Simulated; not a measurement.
Consider AgI in the rock salt structure (space group Fm-3m, No. 225; a = 6.031 Å; a model cell, its experimental status unchecked).

The change: a hydrostatic pressure of 5 GPa.

Levels (PAW): PBE-D3(BJ) (420 eV, no SOC); HSE06 (420 eV, spin-orbit coupling left out); PBE+SOC (420 eV, with spin-orbit coupling).

At the geometry relaxed with PBE-D3(BJ), these levels gave the following band gaps, in shuffled order: (a) 0.29 eV, (b) 1.37 eV, (c) zero.

Question: Match each gap to its level.

Answer: (a) PBE-D3(BJ); (b) HSE06; (c) PBE+SOC.

Single points use the geometry relaxed with PBE-D3(BJ). HSE06 gaps are upper bounds (no full band path). The spin-orbit shifts are approximate. With I present, leaving out spin-orbit coupling can change the band edges. Load acts through the strain it causes; cell and atoms are relaxed under it. No phonon test of stability was made. No other phases were tried under pressure. The base started in Pnma and relaxed to Fm-3m at this level. Gaps under 0.05 eV, about the width of the smearing, are given as zero. This is not the structure that AgI has at room temperature and ambient pressure. A zero or small gap of AgI under pressure 5 GPa can be the functional's error rather than a property of the material.
